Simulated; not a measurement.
MgB4 (Pnma, No. 62) was calculated with r²SCAN-D4 (plane waves, PAW).

Run with plane-wave cutoff 500 eV, 8×10×6 k mesh (along the axes of the cell as run), gaussian smearing 0.02 eV, scalar-relativistic PAW data made under PBE.

Cell (relaxed at this level):

MgB₄ has the orthorhombic space group Pnma (No. 62), Pearson symbol oP20. Lattice parameters: a = 5.4596 Å, b = 4.3684 Å, c = 7.3821 Å, α = β = γ = 90.00°. Mg on 4c has 5 B at 2.356–2.459 Å and 6 B at 2.621–2.743 Å and 2 B at 2.966 Å (no clear gap to further neighbours). B1 on 4c sees 4 B at 1.698–1.810 Å and 1 Mg at 2.356 Å and 2 Mg at 2.621 Å and 2 Mg at 2.966 Å. B2 on 4c sees 6 B at 1.740–1.820 Å and 2 Mg at 2.743 Å. B3 on 8d is coordinated by 2 B at 1.677–1.698 Å and 3 B at 1.798–1.820 Å and 2 Mg at 2.407–2.459 Å and 1 Mg at 2.669 Å. (Neighbours: up to the widest gap in distance over summed covalent radii, below 1.35, at either atom; cation-cation and far metal-metal contacts left out.)

Problem. Predict the band gap.

Solution. 
- band gap: 0.46 eV (on the SCF k mesh)

Note: a distance lies near a switch of the dispersion term, which can move the cell.

Computed values are for the static lattice.
